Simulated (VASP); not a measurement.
## W: transverse stress against strain

W (bcc, Im-3m, 15.735 Å³/atom at rest, cube axes along x, y and z) under an equal strain ε along x and y, with z held. PBEsol in VASP (plane waves, PAW), 480 eV, 20×20×20 Γ-centred mesh, Methfessel-Paxton smearing 0.10 eV; the runs are static, as the one atom of the primitive cell has no internal freedom. Stress is positive for a compressed cell.

Here s stands for strain and y for stress zz.

| strain (%) | stress zz (GPa) |
|---|---|
| -1.50 | 6.30 |
| -1.00 | 3.98 |
| -0.50 | 1.79 |
| 0.00 | -0.27 |
| 0.50 | -2.23 |
| 1.00 | -4.11 |
| 1.50 | -5.90 |
| 3.00 | ? |

Task: Using a straight line, estimate the missing y at s = 3.00 from the other rows, showing the fit.

Result: Means: s 0, y -0.063. About the means, the sum of products is -28.400 and the sum of squares of s is 7.0000; the slope is their ratio. Least squares gives y = -0.063 - 4.0571·s. Residuals (row less fit): 0.277, -0.014, -0.176, -0.207, -0.138, 0.010, 0.249; standard error 0.215 (degrees of freedom: 5). The slope gives the elastic constant 2C12 = 406 ± 8 GPa. At the withheld row, y = -0.063 - 4.0571 × 3.0 = -12.234 GPa. The calculation gives -10.92 GPa, 1.314 GPa above the prediction (7.6 % of the range of y with this row's calculated value included). The row lies outside the fitted rows, so this is an extrapolation. From the scatter of the fitted rows alone, a prediction at this place has a standard error of 0.336 GPa, so the miss is 3.9 times that.

One order more, fitted to all 13 runs of the series, follows each within 0.20, so the miss is the next term of a smooth law. In a metal these values are sensitive to mesh and smearing; energies are taken to zero smearing, stresses follow the free energy. Rows are the converged runs of the series near zero and its far end; series whose fitted rows scatter by over a few per cent of the range, as at a crossing or softening among them, aren't shown in this form. Most that stay on the fit to the last digits aren't either.
